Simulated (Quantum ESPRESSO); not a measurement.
**A worked fit of the energy against the cutoff, with one run withheld: Ge (R-3m, 2 atoms in the cell)**

```
CELL_PARAMETERS angstrom
      2.01041    -1.16071     3.28298
      0.00000     2.32142     3.28298
     -2.01041    -1.16071     3.28298
ATOMIC_POSITIONS crystal
  Ge 0.00508 0.00508 0.00508
  Ge 0.25000 0.25000 0.25000
```

Method of the run: PBE, PSlibrary ultrasoft (PBE) pseudopotentials (plane waves; Quantum ESPRESSO).

Base settings: ecutwfc = 30 Ry; ecutrho = 180 Ry; occupations = smearing; smearing = fermi-dirac; degauss = 0.000734986 Ry; potentials = {Ge: Ge.pbe-n-rrkjus_psl.1.0.0.UPF}; K_POINTS = automatic 6 6 6 0 0 0; conv_thr = 1e-10 Ry.

The density cutoff moves with the wavefunction cutoff: ecutrho is six times ecutwfc in every run. The last step of the ladder, which sets the zero, is ecutwfc = 72 Ry with ecutrho = 432 Ry.

The starting cell has typed, rounded lattice constants, without a prior relaxation at this level. Its lattice was rescaled by up to half a per cent. One atom was moved a little off its site on purpose.

An empirical form for the window shown: the miss falls exponentially with the largest wave vector, which goes as √cutoff: ln(ΔF) = a + b·√cutoff.

```
ecutwfc  √cutoff (√Ry)  F less the last step's (meV/atom)  ln of it
-------  -------------  ---------------------------------  --------
15 Ry            3.873                              39.59     3.679
16.5 Ry          4.062                                  ?         ?
18 Ry            4.243                              26.23     3.267
21 Ry            4.583                              15.49     2.740
24 Ry            4.899                               9.44     2.245
```

Fit the line to the 4 rows given and predict the withheld one.

Means: x̄ = 4.3995, ȳ = 2.9828. Σ(x − x̄)(y − ȳ) = -0.8241 and Σ(x − x̄)² = 0.5849, so b = -1.409 and a = ȳ − b·x̄ = 9.1817; ΔF halves for each 0.49 in √cutoff. The largest residual of the fitted rows is 0.064. At x = 4.062 the line gives 3.458, that is 31.8 meV/atom. The run gave 33.37 meV/atom, a miss of 1.57 meV/atom (5 %). The table is a window of a longer ladder. The rows were chosen because the form fits them, the withheld one included, so this shows the method and is no test of the form.

Left out of this page: 10 runs of the series outside the window shown, repeating another row's setting, or not comparable.
